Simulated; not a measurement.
Na2Te: band gap against strain

Na2Te (antifluorite, Fm-3m, 31.705 Å³/atom and stress up to 0.01 GPa in the relaxed cell, cube axes along x, y and z) under an equal strain ε along all three axes. PBEsol in a plane-wave DFT program (PAW, default set), 420 eV, 8×8×8 Γ-centred mesh, Fermi-Dirac smearing 0.05 eV; ions are relaxed, or left where forces stay under 0.02 eV/Å, within the symmetry of each cell. Gaps are the smallest over the k-mesh and a band path, without spin-orbit coupling; in all rows the valence edge lies at Γ and the conduction edge at Γ.

Here s stands for strain and Eg for gap.

```
strain (%)  gap (eV)
----------  --------
-3.00              ?
-1.50          2.139
-1.00          2.098
-0.50          2.059
0.00           2.020
0.50           1.982
1.00           1.945
1.50           1.908
```

**Question.** Using a straight line, estimate the missing Eg at s = -3.00 from the other rows, showing the fit.

**Answer.** Means: s 0, Eg 2.0216. About the means, the sum of products is -0.53800 and the sum of squares of s is 7.0000; the slope is their ratio. Least squares gives Eg = 2.0216 - 0.07686·s. Residuals (row less fit): 0.0021, -0.0005, -0.0010, -0.0016, -0.0012, 0.0003, 0.0017; standard error 0.0016 (degrees of freedom: 5). Over these rows the gap moves by -7.69 ± 0.06 eV per unit strain, or -2.6 eV per unit of ln V. At the withheld row, Eg = 2.0216 - 0.07686 × (-3.0) = 2.2522 eV. The calculation gives 2.267 eV, 0.0148 eV above the prediction (4.1 % of the range of Eg in the table). The row lies outside the fitted rows, so this is an extrapolation. From the scatter of the fitted rows alone, a prediction at this place has a standard error of 0.0025 eV, so the miss is 5.9 times that.

A polynomial of degree 2 through the 12 other runs of the series gives 2.267 there, so most of the miss is curvature that the fit leaves out. The start is a measured cell from the literature; how it stands against other phases or cation orders wasn't checked. Other structures, which can take over under pressure, weren't tried. Spin-orbit coupling is left out, which can shift this property for Na2Te. Rows are the converged runs of the series near zero and its far end, less any whose ions stayed unrelaxed beside relaxed ones; series whose fitted rows scatter by over a few per cent of the range, as at a crossing or softening among them, aren't shown in this form. Most that stay on the fit to the last digits aren't either.
